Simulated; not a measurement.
The band gap in a series of structures.

Cell A: MgH2 (rutile, P4₂/mnm), 6 atoms in the cell, k-point mesh 12×8×8 on the run's own vectors.
```
CELL_PARAMETERS angstrom
      0.00000     0.00000     3.01336
      4.51666     0.00000     0.00000
      0.00000     4.51666     0.00000
ATOMIC_POSITIONS crystal
  Mg 0.00000 0.00000 0.00000
  Mg 0.50000 0.50000 0.50000
  H  0.00000 0.30465 0.30465
  H  0.50000 0.19535 0.80465
  H  0.00000 0.69535 0.69535
  H  0.50000 0.80465 0.19535
```

Cell B: a sheet of composition MgH2, 3 atoms, hexagonal cell of 3.02 Å (7.9 Å²), symmetry P-3m1, 1.9 Å thick under 16 Å of vacuum, in-plane vectors relaxed; planes from bottom to top: H | Mg | H; a model cell; spin state with PBE: run without spin, k-point mesh 18×18×1.
```yaml
crystal:
  lattice:
    - [3.01664, 0.00000, 0.00000]
    - [-1.50832, 2.61249, 0.00000]
    - [0.00000, 0.00000, 18.30995]
  atoms:
    - { symbol: Mg, position: [0.00000, 0.00000, 0.50000] }
    - { symbol: H, position: [0.33333, 0.66667, 0.55093] }
    - { symbol: H, position: [0.66667, 0.33333, 0.44907] }
```

All numbers come from an electronic-structure code, plane waves with PAW, the program's default PAW set, cutoff 420 eV, 500 eV for r2SCAN. The structures are at rest with PBE; other levels are single points on them. Neutral cells; Fermi-Dirac smearing of at most 0.05 eV in the solids, energies taken to zero width. The lattices are those relaxed with PBE, so at other levels the solids can be strained, which adds to the spread. Cells are local rest points, mostly with their start's symmetry. A dispersion term ran beside these levels; it doesn't touch the electrons. Gaps are highest filled to lowest empty Kohn-Sham level on the run's k-point mesh, states of defects and surfaces included; edges off the mesh make the true gap smaller, and under 0.08 eV counts as none.

### Question
Predict the band gap (eV) of each cell with r2SCAN.

### Answer
```json
[
 {"system": "A", "r2SCAN": "4.39 (indirect)"},
 {"system": "B", "r2SCAN": "5.50"}
]
```

With r2SCAN the value of B exceeds that of A by 1.11 eV.

### Question
And at the other levels?

### Answer
```tsv
system	PBE
A	3.76 (indirect)
B	4.87
```

With PBE the value of B exceeds that of A by 1.11 eV.
